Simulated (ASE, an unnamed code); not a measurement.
A thermal frame of ZrB2 (AlB2 type), cell Zr36B72, begun in the crystal structure [in the CHGNet run: it stayed crystalline; mean temperature 298 K (target 300 K); density 5.98 g/cm³], from MD with the machine-learned potential CHGNet 0.3.0 in ASE at 300 K. Computed with PBEsol (plane waves, PAW; the unnamed code).

| Property | Result |
|---|---|
| plane-wave cutoff | 420 eV |
| k-points | one point, (1/4, 1/4, 1/4) |
| Fermi-Dirac width | 0.086 eV |
| spin | not polarised; no spin-orbit coupling |

A check of the k-sampling: on the last frame of the same run a denser mesh moved the PBE forces by 0.057 eV/Å rms, the static pressure by 0.01 GPa and the free energy by 1 meV/atom. CHGNet's forces on these frames are only 0.53 times the DFT ones, so the atoms are displaced more than DFT's own dynamics would at this temperature.

```xyz
108
Lattice="9.5760 0.0000 0.0000 0.0000 11.0625 0.0000 0.0000 0.0000 10.6478" Properties=species:S:1:pos:R:3:forces:R:3 pbc="T T T"
Zr   -0.0922   -0.0073   -0.0805   0.322   0.753   0.048
B     1.4382    0.9323    1.7236   0.823   0.727  -0.012
B    -0.0383    1.9704    1.8329  -0.842  -1.616  -1.305
Zr    1.5194    2.7946   -0.1304  -0.162  -0.162   1.091
B    -0.0924    3.7009    1.6801   0.094   1.181   0.530
B     1.4930    4.6587    1.6362   0.214  -0.391   0.967
Zr   -0.1096   -0.0276    3.5413   0.336   1.027  -0.304
B     1.5248    0.9269    5.1663  -0.610  -0.307   1.202
B    -0.1269    1.8232    5.4150   0.651   0.264  -1.670
Zr    1.4133    2.7045    3.5454   1.294   1.627  -0.627
B    -0.0327    3.7306    5.2690  -1.748  -0.141  -0.051
B     1.4477    4.6945    5.2805   0.719  -1.239  -0.607
Zr   -0.0073    0.0242    7.0304  -1.291  -0.689   0.364
B     1.4583    0.9377    8.7813   0.985  -0.013  -0.129
B    -0.1394    1.8688    8.8316   0.701  -0.497  -0.066
Zr    1.5119    2.8477    6.9044  -0.023  -1.249   1.904
B    -0.0736    3.6613    8.8993  -1.076   0.655  -1.119
B     1.4019    4.6248    8.6899   1.208   0.008   0.902
Zr   -0.1068    5.5802   -0.0434   0.343  -0.051  -0.033
B     1.6253    6.5098    1.6980  -1.601  -0.067   0.412
B    -0.0914    7.4520    1.7310   0.699   0.112   0.085
Zr    1.5564    8.3546   -0.0072  -0.617  -0.384  -0.655
B    -0.1255    9.3127    1.7155   0.417  -0.387   0.107
B     1.4741   10.2320    1.6803   0.368  -0.729   0.509
Zr   -0.1396    5.5563    3.3833   1.133   0.272   2.044
B     1.5327    6.3914    5.3302  -0.892   2.057  -0.828
B    -0.0796    7.4024    5.1918   0.217  -0.329   0.923
Zr    1.5473    8.3227    3.5810  -0.456   0.002  -1.482
B    -0.1001    9.1908    5.2100   0.183   0.610   0.856
B     1.5234   10.1533    5.3041   0.220  -0.091  -0.393
Zr   -0.2188    5.5470    7.0324   2.396  -0.154   0.674
B     1.4605    6.4729    8.7660  -0.071  -0.576   0.442
B    -0.0720    7.3739    8.9424  -0.192   0.436  -1.484
Zr    1.5353    8.2667    7.1063  -0.331   0.563  -1.572
B    -0.0039    9.2250    8.7347  -1.147  -0.352   0.949
B     1.5943   10.0762    8.7287  -0.764   1.475   0.906
Zr    3.1712    0.0055   -0.0655  -1.091   1.016   0.068
B     4.6989    1.0435    1.7311   0.059  -0.501   0.070
B     3.1173    1.9318    1.7925  -0.452  -1.029  -0.563
Zr    4.6135    2.9185    0.0175   1.026  -1.528  -0.569
B     3.0571    3.6579    1.8860  -0.448   1.440  -1.546
B     4.5527    4.7262    1.8103   1.669  -1.369  -0.502
Zr    3.1175   -0.0084    3.4562  -0.406   1.029   0.543
B     4.6543    0.8849    5.2720   0.692   0.915  -0.309
B     3.0435    1.8561    5.1727   0.964   0.002   0.734
Zr    4.6415    2.8224    3.5361   1.422  -0.349  -0.188
B     3.0751    3.7183    5.1361   0.007  -0.170   1.312
B     4.7497    4.6683    5.2935  -0.376  -0.479  -0.072
Zr    3.1624    0.0168    6.9812  -0.769  -0.016   1.089
B     4.7603    0.9512    8.8695  -0.791  -0.061  -0.471
B     3.1228    1.8691    8.6628  -0.416  -0.254   1.390
Zr    4.7347    2.7046    7.0398  -0.592   1.434  -0.453
B     3.0352    3.6774    8.7390   0.581   0.581   0.342
B     4.6559    4.5855    8.8729   0.130   0.513  -0.520
Zr    3.0593    5.6186   -0.0707   0.464  -0.907   0.038
B     4.6936    6.4517    1.7939   0.208   1.056  -0.477
B     3.2169    7.3885    1.7758  -1.487   0.661  -0.527
Zr    4.6860    8.4058   -0.0016   0.559  -1.248  -0.238
B     3.1084    9.3113    1.7406  -0.267  -0.775  -0.079
B     4.6599   10.1638    1.7886   1.127   0.924  -0.719
Zr    3.0792    5.5663    3.5136  -0.137   0.139   0.256
B     4.6597    6.4327    5.3098   0.725   1.051  -0.636
B     3.1300    7.4172    5.2782  -0.084  -0.412   0.005
Zr    4.6892    8.3487    3.4537   0.389  -0.020   0.518
B     3.1959    9.3302    5.2809  -1.540  -1.769  -0.169
B     4.6984   10.1389    5.2507   0.906   0.571  -0.080
Zr    3.0974    5.5298    6.9370   0.118  -0.083   1.923
B     4.6361    6.5631    8.7855   0.405  -1.364   0.606
B     3.0268    7.3131    8.7898   1.188   1.206   0.191
Zr    4.7434    8.2515    7.0276  -0.590   1.165   0.193
B     3.1417    9.2779    8.8418   0.118  -0.790  -0.384
B     4.7929   10.1446    8.8546  -1.017   0.271  -0.183
Zr    6.3241    0.0914   -0.0162  -0.346  -0.246  -0.063
B     7.9375    1.0239    1.7372  -0.328   0.668  -0.041
B     6.3553    1.9764    1.7023  -0.926  -0.309   0.433
Zr    7.8966    2.8948    0.0281  -0.412  -1.394  -0.959
B     6.2523    3.8159    1.7899   0.204  -0.422  -0.403
B     7.8865    4.7419    1.7241  -0.403  -1.048   0.090
Zr    6.3397    0.1268    3.4702  -1.092  -1.066   0.435
B     7.8874    0.8993    5.3063  -0.153   0.410   0.009
B     6.3255    1.8464    5.3186  -0.489   0.128  -0.288
Zr    7.8661    2.7264    3.5749   0.378   1.805  -0.538
B     6.3661    3.8603    5.2666  -1.223  -2.027   0.636
B     7.8949    4.6381    5.3247   0.512   0.484  -0.430
Zr    6.2923   -0.0014    7.0567   0.196  -0.090   0.070
B     7.8989    0.8854    8.8312  -0.342   0.547  -0.078
B     6.2889    1.8493    8.8444   0.464  -0.146   0.136
Zr    7.8778    2.7382    7.0476  -0.003   0.739   0.495
B     6.2801    3.6097    8.8578  -0.251   1.315   0.095
B     7.8353    4.6021    8.8479   0.671  -0.067   0.329
Zr    6.2697    5.6725   -0.0164  -0.141  -1.592  -0.349
B     7.9186    6.5527    1.7619  -0.107  -0.462  -0.384
B     6.4093    7.4356    1.7040  -1.357   0.372   0.431
Zr    7.9310    8.3156   -0.0219  -0.310   0.599  -0.471
B     6.3493    9.3442    1.7054  -0.787  -0.501   0.231
B     7.8618   10.3775    1.7429   0.674  -2.462  -0.181
Zr    6.2801    5.5291    3.5377   0.391   1.355  -0.539
B     7.9705    6.5310    5.4060  -1.727  -0.910  -2.240
B     6.2262    7.5050    5.0922   1.025  -1.559   1.770
Zr    7.8691    8.3817    3.4773   0.623  -0.451   0.113
B     6.3127    9.2525    5.1755  -0.806   0.315   0.828
B     7.8266   10.1762    5.3224   1.130  -0.457  -0.655
Zr    6.3123    5.4999    7.2516  -1.298   0.345  -3.065
B     7.8391    6.4580    8.7726   0.712   0.333   1.323
B     6.3267    7.4101    8.8155  -0.738   0.119   0.355
Zr    7.8390    8.2553    6.9782   0.821   1.445   1.211
B     6.2960    9.2118    8.9601   0.266   0.141  -1.383
B     7.8342   10.0839    8.8343   1.380   0.898  -0.093
```

```
Quantity                                                                                     Value
---------------------------------------------------------------------------  ---------------------
free energy on this k-sampling (the code's own zero, frozen cores included)           -159731.6 eV
static pressure (no kinetic part)                                                        -6.19 GPa
rms force component                                                                     0.845 eV/Å
largest force                                                                3.35 eV/Å on atom 103
```
